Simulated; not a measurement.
Take Si in the diamond structure (space group Fd-3m, No. 227; a = 5.470 Å) as the base.

The values are results of an electronic-structure code, PBE, PAW, cutoff 420 eV, no spin-orbit coupling, earlier PAW set, not measurements.

One change was made to it. Results:

```csv
quantity,base,after
band gap,0.61 eV,zero
shortest interatomic distance,2.369 Å,2.618 Å
density,2.28 g/cm³,1.62 g/cm³
```

Task: What was done to the base?
(A) Si → P
(B) Si → Al
(C) Si → Ir

Result: B, Si → Al. For comparison, the shortest interatomic distance in the other runs: Si → P gives 2.376 Å; Si → Ir gives 2.411 Å.

No phonon test of stability was made. As relaxed here, Al, P and Ir are hypothetical phases, not in the database extracts checked. All final runs are without spin polarisation.
